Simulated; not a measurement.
Generalised stacking-fault line: AlN (wurtzite), pyramidal II {11-22} plane, cut in the gap of 0.31 Å between AlAl and NN layers, slip along 1/3<11-23>

The numbers are results of PBE (plane waves to 420 eV, PAW), not measurements.

One fault in a tilted periodic cell of 24 layers (15.935 Å high, held); atoms relax along the normal alone, which with the held height raises the peaks somewhat. Slip vector 5.915 Å long. k-points: Γ-centred 5×5×2 mesh; occupations: Fermi-Dirac, 0.050 eV; spin polarisation not allowed. Spin-orbit coupling is left out.

```
fraction of slip | γ (mJ/m²)
    0.000 |  0
    0.056 | ### 360
    0.111 | ########## 1281
    0.167 | ################## 2369
    0.222 | ######################### 3236
    0.278 | ############################# 3699
    0.333 | ############################# 3726
    0.389 | ########################### 3411
    0.444 | ####################### 2967
    0.500 | #################### 2627
    0.556 | #################### 2595
    0.611 | ####################### 2958
    0.667 | ########################### 3536
    0.722 | ############################## 3859
    0.778 | ########################### 3514
    0.833 | #################### 2531
    0.889 | ########## 1323
    0.944 | ### 364
```

| Quantity | Value |
|---|---|
| highest fault energy on the line | 3860 mJ/m² at 0.72 of the slip |
| first maximum (unstable fault energy) | 3730 mJ/m² at 0.33 |
| inner minima (faults that can rest on this line) | 2600 mJ/m² at 0.56 |
| steepest rise (ideal shear stress of rigid slip, from neighbouring points) | 33 GPa |
| pressure of the held cell at the peak | -1.47 GPa |
